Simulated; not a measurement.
```
CELL_PARAMETERS angstrom
      4.00514     0.00000     0.00000
      0.00000     5.66318     0.00000
      0.00000     0.00000    28.30061
ATOMIC_POSITIONS crystal
  Be 0.00000 0.97784 0.00042
  Te 0.50000 0.21953 0.00065
  Be 0.50000 0.46576 0.07097
  Te 0.00000 0.71526 0.06949
  Be 0.00000 0.96628 0.14070
  Te 0.50000 0.21597 0.14133
  Be 0.50000 0.46600 0.21174
  Te 0.00000 0.71602 0.21174
  Be 0.00000 0.96628 0.28279
  Te 0.50000 0.21597 0.28216
  Be 0.50000 0.46576 0.35252
  Te 0.00000 0.71526 0.35399
  Be 0.00000 0.97784 0.42307
  Te 0.50000 0.21953 0.42284
  Cu 0.50000 0.49755 0.49104
  Br 0.00000 0.77643 0.49409
  Cu 0.00000 0.03753 0.56490
  Br 0.50000 0.29057 0.56893
  Cu 0.50000 0.54017 0.64065
  Br 0.00000 0.79417 0.63870
  Cu 0.00000 0.03332 0.71174
  Br 0.50000 0.29055 0.71174
  Cu 0.50000 0.54017 0.78284
  Br 0.00000 0.79417 0.78478
  Cu 0.00000 0.03753 0.85859
  Br 0.50000 0.29057 0.85455
  Cu 0.50000 0.49755 0.93245
  Br 0.00000 0.77643 0.92939
```

Computed with PBE (plane waves to 420 eV, PAW). No spin–orbit coupling; with elements this heavy it can move edges by tenths of an eV. Its k-point mesh 6×4×1, Fermi–Dirac width 0.01 eV.

Q: This cell holds two materials in layers. Name them, and give its gap and band alignment.

A: A (110) superlattice of 7 layers of BeTe and 7 of CuBr (both in the zinc blende type), in-plane lattice that of BeTe; the cell holds Be7Te7Cu7Br7. Offsets are the edge of CuBr less that of BeTe.
```
Quantity                                                                                Result
-----------------------------------------------------------------------  ---------------------
strain of bulk CuBr held on this lattice, in plane and along the normal  -1.03 %, then +1.16 %
PBE gap of the superlattice over the mesh and listed points off it                     0.98 eV
valence offset, CuBr less BeTe (PBE)                                                  +0.23 eV
conduction offset, CuBr less BeTe (PBE)                                               -1.36 eV
alignment (PBE)                                                            type I (straddling)
```
